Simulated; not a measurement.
Consider YN in the rock salt structure (space group Fm-3m, No. 225; a = 4.906 Å). Axes: x, y, z lie along the cube axes.

(Cell as relaxed with PBE.)

Levels (PAW): PBE (420 eV, no spin-orbit coupling); r2SCAN (500 eV, no SOC).

Each level relaxes its own structure.

```json
[
 {"base": "volume per atom", "PBE": "14.76 Å³", "r2SCAN": "14.67 Å³"},
 {"base": "lattice parameter a", "PBE": "4.906 Å", "r2SCAN": "4.896 Å"},
 {"base": "band gap", "PBE": "0.21 eV", "r2SCAN": "0.58 eV"}
]
```

Perturbation: the symmetric strain tensor [-0.0109 0.0178 -0.0116; 0.0178 -0.0053 -0.0066; -0.0116 -0.0066 0.0104]; the atoms relax in the strained cell.

| quantity | PBE | r2SCAN |
|---|---|---|
| valence-band top at Γ (three highest levels, from the VBM) | 0.00, -0.11, -0.22 eV | 0.00, -0.11, -0.23 eV |
| energy relative to the base (free energy F) | +15 meV/atom | +16 meV/atom |
| stress (xx, yy, zz, yz, xz, xy; compression positive) | (3.32, 1.84, -1.84, 1.81, 2.97, -4.64) GPa | (3.55, 1.96, -2.00, 1.93, 3.15, -4.93) GPa |
| valley order (the lowest conduction-band minima on the path, energy above the VBM, named in the base's zone) | X along [100] 0.05 eV; X along [010] 0.07 eV; X along [001] 0.11 eV | X along [100] 0.42 eV; X along [010] 0.43 eV; X along [001] 0.48 eV |
| smallest direct gap | 0.47 eV | 0.84 eV |

PBE's energy relative to the base lies 0.8 meV/atom below r2SCAN's; both order the valleys alike; PBE's smallest direct gap lies 0.37 eV below r2SCAN's. Neither level is exact; r2SCAN is the comparison here, not a measurement.

Stability against distortions was not tested. A zero or small gap of YN can be the functional's error rather than a property of the material.
